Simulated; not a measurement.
# Mg2Ge: element substitutions

Base system: Mg₂Ge in the anti-fluorite structure (space group Fm-3m, No. 225; a = 6.421 Å).

Each row replaces one element on all its sites; cell and atoms are relaxed.

Level of theory: Kohn–Sham DFT with the PBE functional, run with PAW and 420 eV plane waves, no spin-orbit coupling.

```csv
variant,band gap,lattice parameter a
base,0.17 eV,6.421 Å
Mg → Si,zero,6.125 Å
Ge → C,0.74 eV,5.460 Å
Ge → As,zero,6.508 Å
```

Stability against distortions was not tested. As relaxed here, Si2Ge, Mg2C and Mg2As are hypothetical phases, not in the database extracts checked. The final runs are not spin-polarised. An odd electron count without spin: Mg2As. A zero or small gap of Mg2Ge can be the functional's error rather than a property of the material.
